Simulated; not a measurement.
Amorphous Si, 512 atoms, melt quenched at 100 K/ps, density 0.99 of the crystal's

Prepared with LAMMPS with Tersoff's 1989 multicomponent potential (SiCGe.tersoff): melt at 4000 K, cooled from 2800 to 500 K at 100 K/ps at fixed volume, minimised. Geometry as solved with PBE, support functions at accuracy medium on the grid of 420 eV (unnamed code).

The relaxation was stopped after a set number of steps, with force components up to 0.300 eV/Å left.

```xyz
512
Lattice="21.95 0.00 0.00 0.00 21.95 0.00 0.00 0.00 21.95" Properties=species:S:1:pos:R:3 pbc="T T T"
Si     7.75    21.28     3.51
Si     4.07     7.60    19.10
Si     1.79    15.73    19.34
Si    12.98     1.90     4.35
Si     4.85     9.23    13.91
Si     7.54     3.14     6.56
Si     2.87     3.08     4.74
Si    13.93    21.61    13.46
Si    13.57    20.09     3.37
Si     4.11     3.74     9.02
Si    18.55    19.25    14.70
Si    20.17    16.61     8.82
Si     6.70    10.02    16.61
Si     6.01     5.80    12.03
Si    11.85    18.85    20.68
Si     9.81     3.19     5.81
Si    10.49     7.87    22.02
Si    20.36     9.54    12.16
Si     1.56     7.95    16.15
Si    13.54    13.23     6.64
Si    21.14    12.95     7.30
Si     2.58     9.76     6.62
Si     5.52     4.24    19.51
Si     1.19     8.43     9.91
Si    16.59     1.40     0.97
Si     6.85    16.83    21.15
Si     9.78     2.10    21.52
Si     6.71    18.15    13.61
Si    16.40    10.46     0.82
Si    21.05    21.02     4.91
Si    20.91     8.06    10.47
Si    19.06     3.37    15.14
Si     8.07    14.17     4.50
Si    12.28     8.77     6.26
Si    16.72    13.35     9.13
Si     7.23    19.03     9.26
Si     6.79    10.65     5.40
Si     2.09     7.51     7.81
Si    10.24     9.89     7.48
Si     0.49    20.45     0.70
Si    14.82     8.96    21.67
Si     3.49     2.94    12.82
Si     7.29     3.79     8.84
Si     3.14    15.20    21.22
Si     5.54     5.56     8.26
Si    14.17    17.89     0.90
Si     4.77     9.48    17.81
Si    15.23    14.55    21.45
Si    21.52     6.02    11.57
Si    10.37    14.72     4.68
Si     5.42     6.09    17.86
Si    15.89     6.04     4.65
Si     1.43    17.13    11.57
Si    18.03     9.24    17.03
Si     8.72     7.08     4.96
Si    10.85     5.61    19.18
Si    19.20     3.37     8.95
Si    20.20     8.19    14.03
Si     5.43     5.18    21.70
Si     0.95    14.43    16.02
Si     4.74     1.19    18.49
Si    16.29    21.85    13.04
Si    16.92     9.33    19.11
Si     4.47     7.37    21.43
Si    16.03    12.84     1.15
Si    20.40    16.19    11.18
Si    15.84     3.52     1.88
Si     3.80     6.88     9.33
Si     2.02    19.64    14.63
Si    19.39    13.04    11.98
Si     6.83     7.53    10.70
Si     7.10    12.27    13.82
Si    12.67    13.92    14.97
Si    17.71    15.35    16.30
Si     4.42     5.76     6.13
Si     0.62    12.38     9.10
Si    19.84     0.04     6.81
Si     3.48     9.31    15.85
Si    13.46    10.76     2.69
Si     4.66    16.83     0.18
Si    18.81    18.63     8.84
Si    12.34    11.22     0.56
Si    16.61    19.76    11.90
Si    10.47     6.09    15.51
Si     5.80    18.57    16.00
Si    19.24    21.42     1.57
Si     2.42     7.21    12.99
Si    13.88     6.73    16.62
Si     5.33    15.90     7.59
Si    11.44    21.50    10.08
Si    16.56    21.74     4.74
Si     7.69    19.79    16.48
Si    22.23     5.88     8.34
Si    16.32    10.62     6.29
Si    21.08     2.74     3.47
Si    16.87    18.99     7.51
Si    18.96    16.66    20.25
Si    13.38    15.09     9.43
Si    19.19    16.59    14.47
Si     2.15     0.87     5.08
Si    19.69    14.85     7.27
Si    14.59    12.79     3.05
Si     2.83    20.50     4.32
Si     8.32     7.25    21.31
Si    15.56    16.98    21.21
Si    14.95    20.28    10.32
Si    15.61    11.35    19.35
Si    10.05    17.06     4.96
Si    16.56    18.52    17.61
Si    12.77     0.96    16.55
Si    10.31    21.26    13.91
Si    17.91    14.99     3.55
Si     3.00    12.82     9.20
Si    10.14    15.79    18.48
Si    17.66     7.34     1.38
Si     7.28    14.79     2.39
Si     6.45     8.66    21.78
Si     8.61    10.47     2.36
Si     8.73     1.13    17.58
Si     7.60     7.06    17.38
Si     9.24    13.46    21.44
Si     5.56     2.41    14.58
Si    13.76     7.73     1.51
Si    12.79    15.34    11.67
Si     9.73    21.29    18.81
Si    10.13    12.29    16.72
Si     0.18    21.17    13.69
Si     3.78    21.19    15.32
Si    21.09     6.04    14.03
Si     8.13     1.48    11.94
Si     1.80     7.40    18.45
Si     1.78    19.49    20.98
Si     8.45    15.65     0.57
Si    17.53     4.38     3.49
Si    10.66    18.89    14.02
Si    10.44     5.35     5.00
Si    13.75     5.70    12.38
Si     9.60    21.60    11.61
Si    10.40    11.48     5.58
Si    12.30     6.36     6.11
Si    21.50     9.29    15.74
Si    14.93     2.79     8.38
Si     4.93    21.27    13.30
Si    19.90     0.29    13.13
Si    21.46     3.29    11.81
Si     1.83    11.13     4.70
Si     7.78     9.38    11.79
Si    18.90    20.91    19.70
Si     1.48     3.09    18.35
Si    21.80     1.29    10.59
Si    10.54    16.86     9.22
Si    11.26    20.08     2.76
Si     4.09     7.93     5.14
Si    11.83    10.10     4.36
Si    21.16     7.75     5.52
Si     7.28     1.02     1.80
Si    14.14    -0.10     4.77
Si    18.06     7.08     6.94
Si    13.69     3.56     2.85
Si     4.79     5.49    15.60
Si     0.51    19.38    18.35
Si     7.26    11.32    10.43
Si    18.80    13.20    16.32
Si     3.80    12.46    11.43
Si    20.52     3.61     5.58
Si     4.58    11.05     1.94
Si     3.02    11.90    19.99
Si     3.21    14.98     8.24
Si     2.67     4.56     2.88
Si    10.79     5.36     2.61
Si    13.52    21.16     6.99
Si    15.93    13.49    13.10
Si    17.72     0.66     2.83
Si     4.15     3.80     1.17
Si     7.57     7.12     7.12
Si     3.23    15.00    16.09
Si    13.73    15.98    15.49
Si     6.20    15.89    13.59
Si     8.48    11.83     4.30
Si     3.22    16.67    17.67
Si    10.20    10.14     0.53
Si    11.82     3.04    17.37
Si    13.95     5.18    14.77
Si     1.46    11.60    18.27
Si     3.50    18.87     8.62
Si     6.00     1.28     6.32
Si    15.89     9.06    13.22
Si    18.90     9.43    20.40
Si    21.38    15.21    14.38
Si     8.48     8.60    15.45
Si    16.94    20.82    18.34
Si     0.66     5.28    18.79
Si     9.11    14.26    11.36
Si     7.79     5.04    21.76
Si     1.81    20.41     7.94
Si    14.87     1.85    19.09
Si    15.85     8.56    10.81
Si    13.26     3.67    19.16
Si     8.65     4.67     1.96
Si    12.71     3.73    11.46
Si    14.33     2.20    10.71
Si     1.79     3.90    11.30
Si     6.50     2.11    10.41
Si     2.32     0.68     7.43
Si    20.69     2.17     7.40
Si     8.09    10.40    18.45
Si     3.32    14.60     2.97
Si    19.90    13.67     0.34
Si    15.32     5.23     8.61
Si    10.15    18.03    19.30
Si    11.02    11.80     8.71
Si     4.43    13.01    16.81
Si     6.39    15.36    19.39
Si    12.17     7.06    20.48
Si     1.80     4.05     8.62
Si    17.58    11.32     8.20
Si    10.20    20.72     6.49
Si    21.65    14.74     1.64
Si    13.47     3.09     6.40
Si    11.04    13.46     6.73
Si     0.74    13.08     5.50
Si    12.27     4.31     1.10
Si    10.24    10.29    15.41
Si     4.95    19.42     5.05
Si    21.65    11.36    14.57
Si     6.37     8.47     4.60
Si     0.26    17.77     6.15
Si    21.12     0.53     0.47
Si    17.43    14.24    11.36
Si     4.39     1.52     8.08
Si    20.55    17.17     4.60
Si    18.50    10.88    11.88
Si    21.67     4.81    20.92
Si     2.05     2.43    16.15
Si    19.63    22.22    10.71
Si     4.82    13.73    20.44
Si    14.77     5.69    18.58
Si     3.51     0.59     1.02
Si     9.08    19.43    10.72
Si    15.67     3.79    15.54
Si     0.26     0.72     3.74
Si     2.85     4.22    14.85
Si    21.13    13.46     3.76
Si     5.67    12.23     0.15
Si    21.85     5.52     6.06
Si     3.41     0.63    11.98
Si    10.15    -0.25    21.18
Si    21.24    11.74    21.68
Si    10.55    10.91    13.09
Si    18.12     3.69    18.64
Si     0.73     1.98     8.52
Si    10.07     8.77    12.10
Si     5.02     3.78    11.24
Si    12.85    14.76    21.07
Si     8.65    13.84     7.61
Si     7.52    20.39    18.74
Si     4.87     0.40    10.08
Si    20.90    17.01    21.54
Si    13.42    17.39     6.43
Si    16.59     1.09     8.26
Si    16.37    14.64     5.36
Si     8.66     6.88     9.30
Si    11.45     3.75    20.86
Si    15.71     6.14    10.90
Si     9.17     7.37    19.14
Si    14.71    18.39     4.57
Si    19.31     4.96    20.24
Si    18.89     7.83     4.82
Si    14.11     9.27    17.25
Si    11.43    14.75     2.52
Si    11.37     3.00    13.29
Si    20.74     8.07    19.62
Si    12.03    19.30     7.02
Si     3.76    19.04     0.23
Si    10.55     1.81     3.99
Si    17.48     6.21    21.27
Si    13.06    11.37     9.86
Si     7.71     9.49     7.27
Si    10.32    14.05    15.12
Si     6.60    13.04    15.97
Si    12.51     7.71     9.67
Si     6.07    12.93    11.72
Si    16.70     5.09    17.29
Si    15.91    21.32    -0.04
Si     4.99    19.15    12.30
Si     0.06     1.24    19.08
Si    15.57    20.88     8.20
Si    10.51    16.09    11.45
Si     0.22    17.74     8.49
Si    19.54    11.22     6.80
Si    16.82    19.36     5.21
Si     9.21     4.63    10.04
Si    21.13    18.63     1.38
Si    21.27     6.33     2.24
Si    20.03    20.71     8.89
Si     3.52     2.88    19.56
Si     8.51    14.33    19.31
Si    18.58     9.44     0.75
Si     8.04    19.72     7.03
Si    17.14     0.47    16.59
Si    17.77     4.78     7.62
Si     8.61     5.04    16.61
Si    18.86     2.00    17.08
Si     3.50    18.72     2.52
Si     2.28    16.81     3.31
Si    18.52    18.34     3.94
Si     9.26     7.09    13.77
Si     9.25     2.39     1.93
Si    20.84     0.59    17.12
Si     4.96     8.78    10.10
Si     2.85     6.92     3.25
Si     2.79    11.47    16.28
Si    12.58     9.77    15.46
Si     9.95     8.81     3.62
Si    16.10    17.56    13.11
Si    15.70     6.97     6.89
Si    14.00    15.80    17.82
Si     4.68    21.06    21.45
Si     8.05    18.68    20.25
Si     1.62    12.64    14.72
Si    12.44     7.66    12.04
Si    10.72    19.55    17.53
Si     2.73     9.66    20.84
Si     0.80     9.40    19.43
Si     4.14    11.35     7.64
Si    14.13     9.33     9.33
Si     9.04    12.66     9.64
Si     1.66    11.97    21.96
Si     5.09     2.50     4.49
Si     5.66    16.59    17.40
Si    16.44     2.01    11.93
Si    20.78     2.38    13.88
Si     1.01    19.91     5.75
Si    12.08     0.87    14.27
Si    11.53     0.33     7.83
Si     5.14    11.75    18.81
Si     9.02    11.12    20.71
Si    20.01    13.32    18.47
Si    12.74    11.37    12.21
Si    18.66    18.62    11.19
Si    15.09     1.73    16.68
Si     6.88    21.90    21.59
Si    17.44    16.97     2.35
Si    18.80    14.32    20.26
Si    15.74     4.72    21.78
Si     6.95    15.34    15.80
Si     4.68     6.91    13.66
Si    15.35    12.04    17.06
Si    11.85    12.22    18.36
Si    18.95     2.66     2.38
Si     5.14    12.38     5.80
Si     5.46     7.23     2.67
Si    14.58     9.07     7.02
Si     4.21    17.81     6.64
Si    15.09    21.47    19.72
Si     1.93    18.45    16.71
Si    12.85     5.75     8.40
Si    11.40     7.56     2.19
Si    15.71     7.57     2.80
Si    21.67    12.94    11.23
Si    10.33     8.55     9.62
Si    17.67    17.70     0.01
Si     1.36     6.09    14.70
Si     6.81     4.30    15.23
Si     4.05    10.13    11.87
Si    20.43     6.00    18.31
Si    11.87     4.24    15.25
Si    20.58    10.48     1.66
Si     7.68    12.80     1.20
Si     6.18     4.50     5.08
Si     2.30    16.75     5.64
Si     0.71     9.95     2.85
Si    13.81     4.97     4.87
Si    20.09    13.16    14.32
Si    16.21    18.76    15.23
Si    10.48    16.57     1.35
Si    12.85    20.50    17.07
Si    -0.27    17.52    15.40
Si     7.07     9.92    13.99
Si    12.47     8.99    19.08
Si     9.27    15.96    16.24
Si     2.51    10.03     1.29
Si    13.57    19.71    19.22
Si    11.42    19.12     9.38
Si     9.18    17.89    12.49
Si    17.96    10.12     4.56
Si    13.64     5.90     0.04
Si    13.51     9.40    13.27
Si     0.25    10.92    12.38
Si     8.57    16.14     8.20
Si    16.85    11.23    13.60
Si    21.27    18.42    11.52
Si     3.85    15.73    13.91
Si     6.00    10.33     8.71
Si     0.60     7.75     3.63
Si     0.84    10.14     8.29
Si     5.18    19.93    10.02
Si    17.91     1.73    10.10
Si    18.06    21.59    14.54
Si     7.27     5.85     3.50
Si     2.61    13.88    12.95
Si     0.19    19.96     9.68
Si     7.85     5.18    13.32
Si     4.02    19.71    17.10
Si    11.80    20.52     0.43
Si     6.93    15.14    11.44
Si     1.81    21.49     2.32
Si    18.15     3.45     5.63
Si    15.85    14.33    17.63
Si    14.06    15.25     5.56
Si     1.91     9.31    11.98
Si    18.97     6.27     2.99
Si    13.53    18.46    10.24
Si    18.20    13.24     2.00
Si     6.61    21.02     5.61
Si     2.64    14.47     5.98
Si     8.41    21.80    15.42
Si    16.56     3.02    20.30
Si     5.74    18.16     3.15
Si     2.07     6.20    10.96
Si     0.37     2.84    22.22
Si    13.55    13.45    12.86
Si    12.87    17.95    14.29
Si    11.44     4.13     9.40
Si    19.96     0.99    20.45
Si     0.11     6.91    22.01
Si     6.67    16.63     9.44
Si     0.55    14.99    12.26
Si    20.83     9.30     7.30
Si     6.60    14.19     6.40
Si    13.70    14.98     3.24
Si    14.84    17.69    19.00
Si     9.29    12.94    13.28
Si    17.73     9.71     9.91
Si    19.99    19.86     3.08
Si     0.42     4.22     2.23
Si    11.90    15.65     7.72
Si    18.04    20.13    -0.12
Si    11.42     2.70     7.50
Si     7.79    19.26     2.30
Si     9.22     3.56    12.28
Si    19.90     5.85     9.07
Si     2.26    16.95     9.36
Si    10.16     9.60    19.06
Si     1.57    21.24    19.32
Si    11.70     7.63    16.94
Si    20.37    20.29    17.90
Si    13.87    17.31    12.27
Si    16.78    16.92     8.74
Si    17.34    14.94     7.50
Si    19.63     5.58    15.94
Si    13.53    21.91    11.13
Si     9.85    18.20     2.91
Si     3.04    17.95    13.16
Si     9.50     3.37    18.06
Si    18.48     2.48    21.76
Si     2.45     7.59     0.85
Si    16.56    13.55    19.79
Si     1.98    14.13     1.04
Si    19.23     8.24     8.75
Si    15.35    12.50     5.26
Si    14.43    17.04     8.59
Si    12.19    14.58    18.78
Si     6.86     0.64    13.77
Si     8.08    12.62    17.75
Si    17.78     1.12     6.26
Si     2.22     4.73     6.29
Si    15.09    16.89     2.78
Si    18.13    16.44    12.24
Si    18.39    17.09    17.92
Si    -0.01    16.88     2.69
Si    17.63     7.02    16.09
Si    17.60     5.48    12.33
Si     9.48    18.36    15.93
Si     6.39     9.46     2.08
Si    20.30     9.54    17.73
Si    15.82     9.91     3.05
Si     0.42    13.85    18.24
Si    19.44    11.72     3.32
Si    12.32    16.93    -0.06
Si    17.86     7.46    13.74
Si    15.83     7.43    20.04
Si    10.00    21.49     4.21
Si    19.83    15.02     4.91
Si    14.06    19.82    15.07
Si     5.23    15.91     2.36
Si    17.15     3.56    13.69
Si     3.78    12.36     3.84
Si     1.22    21.58    11.56
Si    19.76    18.43    16.56
Si     2.71     2.48    21.77
Si     3.90    21.11    19.14
Si    20.26    11.18    19.51
Si     4.16     1.39    16.21
Si     5.15     1.91     2.22
Si    17.33    11.29    15.94
Si    15.53     8.29    15.64
Si     8.40    20.17     0.07
Si    19.56     4.63    11.10
Si    13.53    10.62    20.45
Si     8.12     3.28    20.10
Si    14.38    13.09     8.88
Si    14.11    20.25     1.07
Si     6.94     0.75    19.23
Si    15.94    15.46    14.61
Si    20.85    19.03    13.79
Si     0.29     1.09    15.22
Si    11.46    13.43     0.51
Si     8.28    17.48     6.29
Si     6.64    10.67    20.57
Si    13.12    12.00    16.35
Si     0.60    17.69    20.04
```
